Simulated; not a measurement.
# S on the (111) surface of silicon (2x1 π-bonded chains, buckling started the other way; a constructed slab, bottom: 2 H on 2 bottom sites), one in a cell of 52 Å², started at the site 'hollow Si-Si-Si-Si over Si at depth 7.5 Å'

Computed with PBE (plane waves to 420 eV, PAW).

Model: 37-atom slab, 12.2 Å thick at the start with caps and adatoms under the adsorbate (thin: gaps and levels are the slab's own), 3x3x1 mesh, Fermi-Dirac 0.01 eV, dipole correction, 20 atoms held, the rest relaxed; held to the start's symmetry, so lower structures may exist; spin-polarised, no spin-orbit, no U, no dispersion correction. The starting moment vanished. At the end it is bonded to 2 Si. In PBE this state lies 0.52 eV over the lowest of the starts that converged ('hollow Si over Si at depth 4.2 Å', where the adsorbate rearranged the host).

```json
{
 "energy of the end state, in which the adsorbate broke or entered a bond of the host, against ⅛ S8(g)": "-0.76 eV",
 "change of the step from the bottom to the top vacuum level, against the clean slab": "0.41 eV",
 "energy released by relaxation": "2.50 eV",
 "height of the binding atom over the mean of the host atoms within 0.3 Å of the top one": "1.139 Å",
 "magnetic moment of the cell": "0.00 μB",
 "largest move of a host atom": "1.61 Å",
 "caution": "the host itself rearranges in this cell, so the energy holds part of a reconstruction",
 "note": "in the relaxation the adsorbate left its starting site by 1.0 Å",
 "cost": "roughly 50 core-minutes"
}
```

A negative adsorption energy means that the adsorbate is more stable on the surface than in its reference.
